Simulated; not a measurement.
Start of a relaxation of epsilon TaN (0 0 1) on rock-salt MgO (1 1 1) (film strained to the substrate, started from cuts of the bulks and a machine-learned relaxation; slabs Mg18O15 and Ta10N12, which can lie off the formulas), prepared with a machine-learned potential:

```
CELL_PARAMETERS angstrom
      5.20960     0.00000     0.00404
     -2.60480     4.51165    -0.00203
      1.10514    -1.37905    24.58255
ATOMIC_POSITIONS crystal
  Mg 0.31271 0.47132 0.02505
  Mg 0.64848 0.14332 0.02508
  Mg 0.00738 0.81207 0.04517
  Mg 0.33507 0.17944 0.13555
  Mg 0.65821 0.83957 0.13491
  Mg 0.99540 0.49987 0.13557
  Mg 0.32190 0.87029 0.23530
  Mg 0.65696 0.53810 0.23541
  Mg 0.98919 0.20243 0.23541
  Mg 0.31627 0.56929 0.33590
  Mg 0.64989 0.23607 0.33590
  Mg 0.98317 0.90267 0.33599
  Mg 0.31037 0.27006 0.43589
  Mg 0.64301 0.93623 0.43589
  Mg 0.97668 0.60328 0.43615
  Mg 0.30809 0.97923 0.53900
  Mg 0.63330 0.64154 0.53913
  Mg 0.97041 0.30232 0.53836
  O  0.33535 0.82468 0.08666
  O  0.66590 0.48774 0.08519
  O  0.00243 0.16098 0.08514
  O  0.32630 0.52128 0.18540
  O  0.65990 0.18845 0.18540
  O  0.99212 0.85465 0.18462
  O  0.31952 0.21920 0.28507
  O  0.65293 0.88601 0.28509
  O  0.98635 0.55290 0.28506
  O  0.31329 0.91948 0.38507
  O  0.64673 0.58611 0.38506
  O  0.97995 0.25228 0.38503
  O  0.30657 0.61811 0.48363
  O  0.64061 0.28523 0.48374
  O  0.97355 0.95257 0.48415
  Ta 0.96829 0.66484 0.63738
  N  0.96799 0.99675 0.59599
  N  0.30887 0.66011 0.59451
  N  0.62734 0.31979 0.59483
  Ta 0.95093 0.74230 0.73679
  Ta 0.63338 0.01939 0.65303
  Ta 0.29381 0.34820 0.65309
  N  0.95809 0.12003 0.71666
  N  0.32741 0.71257 0.70998
  N  0.58214 0.33743 0.71151
  Ta 0.95377 0.75904 0.83935
  Ta 0.61331 0.07219 0.77723
  Ta 0.29391 0.41463 0.77727
  N  0.95213 0.17327 0.83953
  N  0.36185 0.75979 0.84059
  N  0.54077 0.34802 0.84021
  Ta 0.94298 0.78900 0.94028
  Ta 0.61397 0.10901 0.90221
  Ta 0.28152 0.44651 0.90227
  N  0.95287 0.17146 0.96354
  N  0.30297 0.79596 0.96968
  N  0.57743 0.41921 0.96350
```

The numbers are results of PBE (plane waves to 420 eV, PAW), not measurements. No spin–orbit coupling; the runs are not spin-polarised. Its k-point mesh 6×6×1, Fermi–Dirac width 0.05 eV.

Held fixed: cell quantities a, b, gamma; free forces relaxed under 0.04 eV/Å.

Question: What does it relax into, and how much energy is released?

Answer: The energy falls by 2.873 eV, and the end has space group P1.

```
CELL_PARAMETERS angstrom
      5.20958    -0.00003    -0.01714
     -2.60480     4.51165    -0.00256
      1.00504    -1.43964    24.75254
ATOMIC_POSITIONS crystal
  Mg 0.30542 0.47373 0.02203
  Mg 0.63845 0.13989 0.02203
  Mg 0.97651 0.81673 0.05388
  Mg 0.32182 0.18848 0.13606
  Mg 0.63309 0.84393 0.13598
  Mg 0.97727 0.49930 0.13606
  Mg 0.30900 0.87690 0.23525
  Mg 0.64455 0.54473 0.23523
  Mg 0.97672 0.20899 0.23523
  Mg 0.30862 0.57659 0.33441
  Mg 0.64282 0.24369 0.33441
  Mg 0.97571 0.90954 0.33452
  Mg 0.30781 0.27628 0.43325
  Mg 0.64122 0.94306 0.43324
  Mg 0.97450 0.61004 0.43449
  Mg 0.31174 0.98215 0.53449
  Mg 0.63424 0.64362 0.53444
  Mg 0.97322 0.30564 0.53453
  O  0.31936 0.82698 0.08593
  O  0.63741 0.48524 0.08664
  O  0.97942 0.16948 0.08674
  O  0.31070 0.52765 0.18629
  O  0.64349 0.19349 0.18629
  O  0.97744 0.86007 0.18475
  O  0.30925 0.22644 0.28497
  O  0.64334 0.89342 0.28497
  O  0.97623 0.56038 0.28485
  O  0.30770 0.92574 0.38410
  O  0.64254 0.59316 0.38412
  O  0.97512 0.26078 0.38410
  O  0.31311 0.62636 0.48322
  O  0.63455 0.28699 0.48323
  O  0.97392 0.96596 0.48324
  Ta 0.97112 0.67339 0.61957
  N  0.97124 0.03813 0.60026
  N  0.34260 0.66713 0.60016
  N  0.59997 0.29587 0.60022
  Ta 0.96985 0.70897 0.72569
  Ta 0.63727 0.02014 0.65954
  Ta 0.30397 0.35352 0.65954
  N  0.96987 0.10030 0.72161
  N  0.36262 0.70762 0.72162
  N  0.57716 0.31491 0.72161
  Ta 0.96871 0.74673 0.83908
  Ta 0.63593 0.06068 0.78082
  Ta 0.30259 0.39400 0.78082
  N  0.96873 0.13987 0.84023
  N  0.36145 0.74711 0.84024
  N  0.57596 0.35436 0.84023
  Ta 0.96783 0.78298 0.94810
  Ta 0.63489 0.10075 0.90131
  Ta 0.30160 0.43415 0.90132
  N  0.96821 0.16982 0.95950
  N  0.35063 0.78673 0.95946
  N  0.58517 0.40366 0.95949
```
